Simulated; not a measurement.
Response to strain in MgB2

Take MgB2 (space group P6/mmm, No. 191; a = 3.0753 Å, c = 3.5248 Å; relaxed with 0.1 eV smearing) as the base.

Strains are applied to the cell and any free atomic positions relax.

The values are results of PBE (PAW, without spin-orbit coupling), not measurements.

Notes on the quantities. energy relative to the base: free energy F; pressure: mean of the normal stresses, compression positive.

```
case                      volume per atom  energy relative to the base    pressure
------------------------  ---------------  ---------------------------  ----------
base                              9.62 Å³                   0 meV/atom     0.0 GPa
isotropic strain −3.00 %          8.78 Å³                 +40 meV/atom    16.4 GPa
isotropic strain −2.00 %          9.06 Å³                 +17 meV/atom    10.3 GPa
isotropic strain −0.50 %          9.48 Å³                +1.0 meV/atom     2.4 GPa
isotropic strain +0.50 %          9.77 Å³                +1.0 meV/atom    -2.2 GPa
isotropic strain +1.00 %          9.91 Å³                +4.0 meV/atom    -4.3 GPa
isotropic strain +1.50 %         10.06 Å³                +8.9 meV/atom    -6.3 GPa
isotropic strain +2.00 %         10.21 Å³                 +16 meV/atom    -8.1 GPa
isotropic strain +2.50 %         10.36 Å³                 +24 meV/atom    -9.8 GPa
isotropic strain +3.00 %         10.52 Å³                   (withheld)  (withheld)
```

Q: What belongs in the blanks?

A: 
- isotropic strain +3.00 %, energy relative to the base: +34 meV/atom
- isotropic strain +3.00 %, pressure: -11.5 GPa

No phonon test of stability was made. All final runs are without spin polarisation.
